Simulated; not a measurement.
# Carrier properties of AlAs under load (space group I-4m2)

Data:

```yaml
crystal:
  lattice:
    - [0.00000, 2.81583, 2.86076]
    - [2.81583, 0.00000, 2.86076]
    - [2.81583, 2.81583, 0.00000]
  atoms:
    - { symbol: Al, position: [0.00000, 0.00000, 0.00000] }
    - { symbol: As, position: [0.75000, 0.75000, 0.75000] }
```

Level of theory: r2SCAN with spin-orbit coupling, rigid bands (plane waves, PAW). Condition of this run: biaxial stress xx = yy = 1 GPa (compression positive) (the target of the relaxation). Geometry: cell and atoms relaxed with r2SCAN, then loaded as said.

| Item | Result |
|---|---|
| band gap | 1.65 eV |
| electron conductivity mass (300 K, dilute) | 0.38 (x), 0.38 (y), 0.26 (z) mₑ |
| hole conductivity mass (300 K, dilute) | 0.55 (x), 0.55 (y), 0.67 (z) mₑ |
| effective density of states N_c (300 K) | 1.2e19 cm⁻³ |
| effective density of states N_v (300 K) | 1.2e19 cm⁻³ |
| density-of-states mass, electrons | 0.62 mₑ |
| density-of-states mass, holes | 0.62 mₑ |
| Seebeck coefficient, n-type 1e19 cm⁻³, 300 K | -240 μV/K |
| best n-type power factor at 300 K for τ = 10 fs (best axis; densities from 1e16 to 1e21 cm⁻³ tried, whether or not they can be reached) | 7.4 μW/(cm·K²) at 3e19 cm⁻³ |
| Seebeck coefficient, p-type 1e19 cm⁻³, 300 K | 292 μV/K |

Rigid bands; masses and Seebeck coefficients take one relaxation time τ for all states and one kind of carrier; polarons and phonon drag are left out.
